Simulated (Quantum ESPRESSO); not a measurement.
Short convergence ladders for TiPt (Pm-3m, the high-temperature B2 phase, 2 atoms in the cell)

```xyz
2
Lattice="3.1952 0.0000 0.0000 0.0000 3.1952 0.0000 0.0000 0.0000 3.1952" Properties=species:S:1:pos:R:3 pbc="T T T"
Ti     1.5976     1.5976     1.5976
Pt     0.0000     0.0000     0.0000
```

Base method: LDA (PZ), GBRV 1.5 ultrasoft (LDA) pseudopotentials (plane waves; Quantum ESPRESSO).

Base settings: ecutwfc = 50 Ry; ecutrho = 400 Ry; occupations = smearing; smearing = fd; degauss = 0.0073499 Ry; potentials = {Ti: ti_lda_v1.4.uspp.F.UPF, Pt: pt_lda_v1.4.uspp.F.UPF}; K_POINTS = automatic 7 7 7 0 0 0; conv_thr = 1e-11 Ry; mixing_beta = 0.3.

Core times come from one kind of shared machine, to one figure; runs under 30 s give none. Other load on the machine can shift them, so equal times in a table don't show equal cost.

**Zone-centre phonons against the cutoff**

In this ladder: ph.x.tr2_ph = 1e-14; ph.x.fildyn = dyn.G; dynmat.x.fildyn = dyn.G; dynmat.x.asr = simple. Moved along: ecutrho.

The mesh stays at the base's, so the ladder's end is converged at best in this setting alone.

Frequencies are those of the unrelaxed cell, without the LO-TO term of polar crystals.

Only quantities that move along the ladder and can be compared are tabulated.

```tsv
ecutwfc	highest zone-centre frequency (cm⁻¹)
25 Ry	78.7
30 Ry	100.2
35 Ry	97.9
42 Ry	97.9
50 Ry	97.8
75 Ry	97.8
```

Coarsest ecutwfc that holds the highest zone-centre frequency within 2 cm⁻¹ of the last step, with all finer ones: 35 Ry; the step before is off by 2.4 cm⁻¹.

**Zone-centre phonons against the mesh**

In this ladder: ph.x.tr2_ph = 1e-14; ph.x.fildyn = dyn.G; dynmat.x.fildyn = dyn.G; dynmat.x.asr = simple.

Frequencies are those of the unrelaxed cell, without the LO-TO term of polar crystals.

Only quantities that move along the ladder and can be compared are tabulated.

```csv
K_POINTS,highest zone-centre frequency (cm⁻¹),core time / last (rough)
automatic 3 3 3 0 0 0,117.1,0.1
automatic 5 5 5 0 0 0,110.8,0.1
automatic 8 8 8 0 0 0,100.2,0.3
automatic 10 10 10 0 0 0,100.3,1
automatic 15 15 15 0 0 0,101.1,1
```

Coarsest K_POINTS that holds the highest zone-centre frequency within 2 cm⁻¹ of the last step, with all finer ones: automatic 8 8 8 0 0 0, at about 0.3 of the last step's time; the step before is off by 9.7 cm⁻¹.

**The force threshold of a relaxation**

On TiPt (P4mm, 2 atoms in the cell): one atom moved by 0.15 angstrom.

In this ladder: calculation = relax; tprnfor = default; tstress = default.

The mesh stays at the base's, so the ladder's end is converged at best in this setting alone.

Only quantities that move along the ladder and can be compared are tabulated.

```tsv
forc_conv_thr	largest force left (eV/Å)	relaxation steps	core time / last (rough)
0.0078 Ry/bohr	0.0079	6	0.4
0.0019 Ry/bohr	0.0079	6	0.4
0.00078 Ry/bohr	0.0079	6	0.4
3.9e-05 Ry/bohr	0.0002	7	1
```

Coarsest forc_conv_thr that leaves no force above 0.005 eV/Å: 3.9e-05 Ry/bohr. The three looser thresholds all stop after the same 6 steps, with 0.0079 eV/Å left.

On the base run: the starting cell comes from a database of computed structures (which also holds hypothetical and non-ambient phases and stackings), without a prior relaxation at this level. Its lattice was rescaled by up to half a per cent. Spin polarisation is off. In the base run, with a pressure of about -14 GPa the cell is away from its equilibrium volume at this level.
